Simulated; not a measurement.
Take Al in the fcc (Cu type) structure (space group Fm-3m, No. 225; relaxed with 0.1 eV smearing) as the base.

```
CELL_PARAMETERS angstrom
      0.00000     2.02062     2.02062
      2.02062     0.00000     2.02062
      2.02062     2.02062     0.00000
ATOMIC_POSITIONS crystal
  Al 0.00000 0.00000 0.00000
```

Cartesian axes are those of the cell as printed.

Level of theory: DFT with PBE, PAW potentials and a 420 eV plane-wave cutoff, no spin-orbit coupling.

Before the change:

| Item | Value |
|---|---|
| Volume per atom | 16.50 Å³ |

One thing is altered: biaxial strain −2.08 %, plane normal [111], relaxed out of plane (Cartesian); in-plane vectors clamped, the third vector and the atoms free.

Task: How does this affect the in-plane stress, energy relative to the base and volume per atom?

Result: The mean in-plane stress (compression positive) is +2.9 GPa; the energy goes up by 5.8 meV/atom; the volume per atom decreases by 0.36 Å³, from 16.50 Å³ to 16.14 Å³.

Stability against distortions was not tested.
